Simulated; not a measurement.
**AlB2 (P6/mmm): resistivity and electron-phonon coupling**

Here is the system:

```xyz
3
Lattice="2.9989 0.0000 0.0000 -1.4995 2.5972 0.0000 0.0000 0.0000 3.2661" Properties=species:S:1:pos:R:3 pbc="T T T"
Al     0.0000     0.0000     0.0000
B      1.4995     0.8657     1.6331
B      0.0000     1.7314     1.6331
```

These are PBEsol, DFPT electron-phonon coupling, linearised Boltzmann equation (plane waves, PAW, scalar-relativistic) values and carry that method's errors. Cell: relaxed with this functional, without spin-orbit coupling.

The resistivity at 300 K comes out as 3.8 (x), 3.8 (y), 3.3 (z) μΩ·cm, the electron mean free path at 300 K (weighted by the current that each state carries) is 31 (x), 31 (y), 25 (z) nm and the electron-phonon coupling λ is 0.43. The transport coupling λ_tr comes out as 0.37 (x), 0.37 (y), 0.48 (z) and the logarithmic mean phonon energy comes out as 48 meV. The density of states at the Fermi level is 0.187 states/(eV·spin·cell) and the drude plasma energy comes out as 8.4 (x), 8.4 (y), 10.3 (z) eV.

A metal at this level (no band gap). Only scattering by harmonic phonons is included (no impurities, grain boundaries, electron-electron scattering or thermal expansion). Spin-orbit coupling is left out. Halving the electron mesh (32x32x28) moves the resistivity by up to 1 % at 300 K, the mean free path by up to 1 %, the coupling by up to 2 %. Smearing 0.20 eV; phonons on a 5x5x4 q mesh, which this run doesn't test and which matters most at low temperature.

Computed structure with no diffraction record at hand here (it may be known, metastable or hypothetical): AlB2 (P6/mmm).
